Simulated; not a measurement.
**How the smallest direct gap on the k points sampled of SrO2 (I4/mmm, No. 139; cell taken from a computed entry) moves with the method**

No measured value is used here.

```
level (code)           value (eV)  cell (Å³/atom)
---------------------  ----------  --------------
LDA                 2.53           13.01
r²SCAN+rVV10  (withheld)           13.71
HSE06               4.64           13.61
PBE0                5.40           13.61
r²SCAN0             5.73           13.61
```

Task: What belongs in the gaps?

Result: 
- r²SCAN+rVV10, value (eV): 3.41

Computed values are for a static lattice. Spin–orbit coupling is included only where a level's name says +SOC; with heavier elements it mostly lowers gaps and can invert bands.  Values are at the PBEsol cell; LDA at the level's own relaxed cell; r²SCAN+rVV10 at the level's own equilibrium cell. Cutoffs and k meshes differ between the levels. The program's density-functional and Hartree–Fock values are scalar-relativistic unless marked +SOC, with PAW data made under PBE.
